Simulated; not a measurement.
Take PbS in the rock salt structure (space group Fm-3m, No. 225; a = 5.903 Å) as the base.

Structures relaxed with PBEsol, scalar-relativistic without spin-orbit coupling.

Base:

Simulated powder pattern, Co Kα, λ = 1.79026 Å (kinematic, ideal powder, no thermal factors, no anomalous dispersion; the 14 strongest lines at most, above 2 %, up to 2θ = 90°):

| 2θ (°) | I/Imax (%) | hkl |
|---|---|---|
| 30.46 | 98 | (111) |
| 35.31 | 100 | (200) |
| 50.80 | 73 | (220) |
| 60.39 | 49 | (311) |
| 63.38 | 26 | (222) |
| 74.69 | 12 | (400) |
| 82.76 | 22 | (331) |
| 85.40 | 37 | (420) |

The change: a fraction x = 0.25 of the S sites is given to Te, ordered in a cell of 8 atoms (starting symmetry I4/mmm) and fully relaxed.

Starting cell:

```
CELL_PARAMETERS angstrom
      0.00000    -6.04679     0.00000
      0.00000     0.00000    -6.04679
      6.04679     3.02339     3.02339
ATOMIC_POSITIONS crystal
  Te 0.00000 0.00000 0.00000
  S  0.50000 0.50000 0.00000
  S  0.75000 0.25000 0.50000
  S  0.25000 0.75000 0.50000
  Pb 0.75000 0.75000 0.50000
  Pb 0.25000 0.25000 0.50000
  Pb 0.50000 0.00000 0.00000
  Pb 0.00000 0.50000 0.00000
```

Problem. Where do the lines fall after the change?

Solution. 
Simulated powder pattern, Co Kα, λ = 1.79026 Å (kinematic, ideal powder, no thermal factors, no anomalous dispersion; the 14 strongest lines at most, above 2 %, up to 2θ = 90°):

```
2θ (°)  d (Å)  I/Imax (%)    hkl
------  -----  ----------  -----
29.64   3.499          89  (112)
30.96   3.353         8.4  (103)
34.28   3.037         100  (200)
34.53   3.016          47  (004)
49.26   2.148          37  (220)
49.45   2.140          71  (204)
58.55   1.830          31  (312)
58.88   1.821          13  (116)
61.55   1.750          38  (224)
72.23   1.519          13  (400)
80.25   1.389          12  (316)
82.45   1.358          18  (420)
82.59   1.356          17  (404)
83.01   1.351          15  (208)
```

The indices refer to each structure's own conventional cell; one index is shown for lines that coincide. The space group is now I4/mmm (No. 139).

These are small ordered cells, not random alloys; other orderings at the same x differ. Whether these cells are dynamically stable was not tested.
